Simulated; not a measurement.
Consider a (10-10) superlattice of 1 layers of GaAs and 9 of MgSe (both in the wurtzite type), in-plane lattice that of GaAs; the cell holds Ga2As2Mg18Se18 (GaAs and MgSe held in this type, which need not be the stable form).

All values below come from PBE (plane waves to 420 eV, PAW). No spin–orbit coupling; PBE gaps are too small against experiment. Its k-point mesh 8×5×1, Fermi–Dirac width 0.01 eV.

Task: Predict its period and gap.

Result: 
| Item | Value |
|---|---|
| period | 38.07 Å |
| in-plane lattice vector | 4.050 Å |
| strain of bulk MgSe held on this lattice, in plane and along the normal | -4.87 and -2.77 %, then +3.95 % |
| PBE gap of the superlattice over the mesh and listed points off it | 1.45 eV |
